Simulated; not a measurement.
**Alloy series in AlP**

Base system: AlP in the zinc blende structure (space group F-43m, No. 216).

```xyz
2
Lattice="0.0000 2.7539 2.7539 2.7539 0.0000 2.7539 2.7539 2.7539 0.0000" Properties=species:S:1:pos:R:3 pbc="T T T"
P      1.3769     1.3769     1.3769
Al     0.0000     0.0000     0.0000
```

The other end (x = 1) is BP in the zinc blende structure (space group F-43m, No. 216): 11.76 Å³/atom, gap 1.25 eV.

B replaces a fraction x of Al; each row is one arrangement (x, atoms in the cell, starting space group or random), fully relaxed.

Levels (PAW): PBE (420 eV, without spin-orbit coupling); r2SCAN (500 eV, spin-orbit coupling left out).

The base cell above is that of PBE; each level relaxes its own structures.

```
case                          band gap, PBE  band gap, r2SCAN
----------------------------  -------------  ----------------
x(B) = 0.25, 8 atoms, Amm2          0.99 eV           1.27 eV
x(B) = 0.333, 6 atoms, P3m1         1.07 eV           1.36 eV
x(B) = 0.5, 8 atoms, I-42d          0.88 eV           1.13 eV
x(B) = 0.5, 4 atoms, R3m            0.62 eV           0.90 eV
x(B) = 0.667, 6 atoms, I-4m2        0.63 eV           0.87 eV
```

PBE lies below r2SCAN in every row, by 0.24 eV to 0.29 eV. They disagree on the order of x(B) = 0.667, 6 atoms, I-4m2 and x(B) = 0.5, 4 atoms, R3m.

Each cell is one ordered arrangement of few atoms, which overstates ordering effects compared with a random alloy. Stability against distortions was not tested.
